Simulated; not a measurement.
Base system: GaN in the zinc blende structure (space group F-43m, No. 216).

```
GaN
1.0
    0.00000     2.27425     2.27425
    2.27425     0.00000     2.27425
    2.27425     2.27425     0.00000
Ga N
1 1
Direct
  0.00000   0.00000   0.00000
  0.25000   0.25000   0.25000
```

Cartesian axes are those of the cell as printed.

The values are results of PBE/PAW, spin-orbit coupling left out, not measurements.

Perturbation: biaxial strain −2.00 %, plane normal [001], relaxed out of plane (Cartesian); in-plane vectors clamped, the third vector and the atoms free.

**Question.** Predict the new out-of-plane strain, in-plane stress and energy relative to the base.

**Answer.** The out-of-plane strain comes out as +2.02 %; the mean in-plane stress (compression positive) is +5.3 GPa; the energy grows by 7.7 meV/atom.

Whether these cells are dynamically stable was not tested. This is not the structure that GaN has at room temperature and ambient pressure.
